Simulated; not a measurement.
**Response to strain in C**

Consider C (space group P6/mmm, No. 191; a = 2.4554 Å, c = 19.9966 Å; a cell from a computed database, its experimental status unchecked; graphene: one flat sheet per cell, normal to the Cartesian z axis, with about 20 Å between sheets). Axes: x lies along a and z along c of the hexagonal cell.

Strains are applied to the cell and any free atomic positions relax; under biaxial strain the out-of-plane vector is free too, but with almost no stress across the vacuum it stays at its starting length, which differs a little between rows.

The values are results of r2SCAN+rVV10, spin-orbit coupling left out, not measurements.

Notes on the quantities. pressure: mean of the normal stresses, compression positive, taken over the whole cell with its vacuum, so that it depends on the cell's height.

| variant | pressure | shortest interatomic distance |
|---|---|---|
| base | 0.0 GPa | 1.418 Å |
| biaxial strain −1.35 %, plane normal [001], relaxed out of plane | (withheld) | 1.398 Å |
| biaxial strain +0.42 %, plane normal [001], relaxed out of plane | -0.6 GPa | 1.424 Å |
| biaxial strain +3.98 %, plane normal [001], relaxed out of plane | -4.8 GPa | 1.474 Å |
| isotropic strain −4.64 % | 8.8 GPa | 1.352 Å |

Question: What pressure belongs in the blank?

Answer: 
- biaxial strain −1.35 %, plane normal [001], relaxed out of plane, pressure: 2.1 GPa

A case with no gap was solved on a k-mesh chosen for an insulator, which is coarse for it. Whether these cells are dynamically stable was not tested. This is not the structure that C has at room temperature and ambient pressure.
